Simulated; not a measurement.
Reference: monolayer PtSe2, PBE, rigid bands (plane waves, PAW, scalar-relativistic); axes and stresses refer to this cell.

```
CELL_PARAMETERS angstrom
      3.74798     0.00000     0.00000
     -1.87399     3.24585     0.00000
      0.00000     0.00000    18.98202
ATOMIC_POSITIONS crystal
  Pt 0.00000 0.00000 0.50000
  Se 0.33333 0.66667 0.56891
  Se 0.66667 0.33333 0.43109
```

* **hole conductivity mass**: 1.69 mₑ
* **band gap**: 1.38 eV
* **electron conductivity mass**: 0.33 mₑ

Problem. Change: biaxial strain +1 % with spin-orbit coupling. What happens to hole conductivity mass, band gap, electron conductivity mass?

Solution. hole conductivity mass grows to 2.8 mₑ; band gap falls to 1.23 eV; electron conductivity mass goes up to 0.34 mₑ.

Problem. Change: biaxial strain +2 % with spin-orbit coupling. What happens to hole conductivity mass, band gap, electron conductivity mass?

Solution. hole conductivity mass falls to 1.12 mₑ; band gap decreases to 1.21 eV; electron conductivity mass increases to 0.34 mₑ.

Masses are for dilute carriers at 300 K, harmonic means over directions unless an axis is named. Spin-orbit coupling is left out unless a row names it; without it hole values are far off for these elements. The structure type is held under load, also where the real crystal would transform.

Model free-standing layer, not matched to a measured one here: monolayer PtSe2.
